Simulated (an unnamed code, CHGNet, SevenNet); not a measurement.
**CdSiAs2 (I-42d, No. 122, 8 atoms in the cell; start mp-3078): properties by level of theory**

```
level (code)     lattice parameter a (Å)  lattice parameter c (Å)
---------------  -----------------------  -----------------------
CHGNet-r²SCAN                      5.931                   10.849
SevenNet-0                             …                        …
PBEsol (unnamed code)                    5.876                        …
```

### Question
What belongs in the gaps?

### Answer

- SevenNet-0, lattice parameter a (Å): 6.010
- SevenNet-0, lattice parameter c (Å): 11.086
- PBEsol (unnamed code), lattice parameter c (Å): 10.960

Caveats: the relaxation could not lower the start's symmetry, so the cell can be a saddle point above a distorted one (CHGNet-r²SCAN, SevenNet-0). The unnamed code's density-functional and Hartree–Fock values are scalar-relativistic unless marked +SOC, with PAW data made under PBE.

Computed values are for the static lattice.

A start named mp-… is a Materials Project structure, which need not be a measured phase.
